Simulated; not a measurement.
The parent structure is GaP in the zinc blende structure (space group F-43m, No. 216; a = 5.506 Å). Axes: x, y, z lie along the cube axes.

Modification: the symmetric strain tensor [-0.0145 -0.0049 -0.0086; -0.0049 -0.0211 -0.0043; -0.0086 -0.0043 0.0077]; the atoms relax in the strained cell.

Levels (PAW): PBE (420 eV, spin-orbit coupling left out); r2SCAN (500 eV, no spin-orbit coupling).

The geometry is relaxed with PBE.

| Property | Value |
|---|---|
| PBE lowest conduction level above the VBM at special points | R 1.36 eV; V 1.38 eV; T 1.49 eV; Z 1.54 eV |
| PBE smallest direct gap | 1.68 eV |
| PBE width of the top valence band | 3.48 eV |

With r2SCAN at the same geometry, the lowest conduction level above the VBM at special points goes from R 1.36 eV; V 1.38 eV; T 1.49 eV; Z 1.54 eV to R 1.71 eV; V 1.62 eV; T 1.73 eV; Z 1.90 eV; the smallest direct gap goes up by 0.52 eV to 2.20 eV; the width of the top valence band goes up by 0.13 eV to 3.61 eV.

Single points use the geometry relaxed with PBE. No phonon test of stability was made. The real GaP has an indirect gap at ambient pressure; PBE makes the unstrained parent direct at Γ (1.58 eV), but the strained cell indirect. k-point labels follow each cell's own Brillouin zone.
